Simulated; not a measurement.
**A computed series for Ti: response to strain**

Base system: Ti in the hcp (Mg type) structure (space group P6_3/mmc, No. 194; relaxed with 0.1 eV smearing).

```
CELL_PARAMETERS angstrom
      2.86439     0.00000     0.00000
     -1.43219     2.48063     0.00000
      0.00000     0.00000     4.53728
ATOMIC_POSITIONS crystal
  Ti 0.66667 0.33333 0.75000
  Ti 0.33333 0.66667 0.25000
```

Cartesian axes are those of the cell as printed.

Strains are applied to the cell and any free atomic positions relax; under biaxial strain the out-of-plane vector relaxes too.

Computed with Kohn–Sham DFT with the LDA functional, run with PAW and 420 eV plane waves, no SOC.

Candidates:
(a) biaxial strain +1.50 %, plane normal [001], relaxed out of plane
(b) biaxial strain −2.00 %, plane normal [001], relaxed out of plane
(c) biaxial strain −1.50 %, plane normal [001], relaxed out of plane

Notes on the quantities. in-plane stress: mean in-plane stress (compression positive).

Problem. Order them by in-plane stress, lowest first.

Solution. (a) biaxial strain +1.50 %, plane normal [001], relaxed out of plane (-2.9 GPa), (c) biaxial strain −1.50 %, plane normal [001], relaxed out of plane (+3.0 GPa), (b) biaxial strain −2.00 %, plane normal [001], relaxed out of plane (+4.0 GPa)

Whether these cells are dynamically stable was not tested. All final runs are without spin polarisation.
